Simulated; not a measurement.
## A computed series for TiO2: response to strain

Start from TiO2 in the rutile structure (space group P4_2/mnm, No. 136).

```yaml
crystal:
  lattice:
    - [4.54810, 0.00000, 0.00000]
    - [0.00000, 4.54810, 0.00000]
    - [0.00000, 0.00000, 2.91711]
  atoms:
    - { symbol: Ti, position: [0.00000, 0.00000, 0.00000] }
    - { symbol: Ti, position: [0.50000, 0.50000, 0.50000] }
    - { symbol: O, position: [0.30396, 0.30396, 0.00000] }
    - { symbol: O, position: [0.80396, 0.19604, 0.50000] }
    - { symbol: O, position: [0.19604, 0.80396, 0.50000] }
    - { symbol: O, position: [0.69604, 0.69604, 0.00000] }
```

Cartesian axes are those of the cell as printed.

Strains are applied to the cell and any free atomic positions relax; under biaxial strain the out-of-plane vector relaxes too.

The values are results of LDA (PAW; 420 eV plane waves; no spin-orbit coupling), not measurements.

Notes on the quantities. in-plane stress: mean in-plane stress (compression positive).

| case | out-of-plane strain | electron mass | in-plane stress |
|---|---|---|---|
| base | – | 0.52 mₑ along c, 1.1 mₑ across (at Γ) | – |
| biaxial strain +0.60 %, plane normal [001], relaxed out of plane | ___ | 0.51 mₑ out of plane, 1.1 mₑ in plane (at Γ) | ___ |
| biaxial strain +1.20 %, plane normal [001], relaxed out of plane | -0.75 % | 0.51 mₑ out of plane, 1.1 mₑ in plane (at Γ) | -4.6 GPa |
| biaxial strain +1.80 %, plane normal [001], relaxed out of plane | -1.09 % | 0.51 mₑ out of plane, 1.1 mₑ in plane (at Γ) | -6.8 GPa |
| biaxial strain +2.40 %, plane normal [001], relaxed out of plane | -1.42 % | 0.51 mₑ out of plane, 1.1 mₑ in plane (at Γ) | -8.8 GPa |
| biaxial strain +3.00 %, plane normal [001], relaxed out of plane | -1.72 % | 0.51 mₑ out of plane, 1.0 mₑ in plane (at Γ) | -10.7 GPa |

Q: Some entries are withheld; estimate them.

A: 
- biaxial strain +0.60 %, plane normal [001], relaxed out of plane, out-of-plane strain: -0.39 %
- biaxial strain +0.60 %, plane normal [001], relaxed out of plane, in-plane stress: -2.4 GPa

The levels and masses belong to the bands next to the band gap. Effective masses come from finite differences of ±0.01 Å⁻¹. No phonon test of stability was made. All final runs are without spin polarisation.
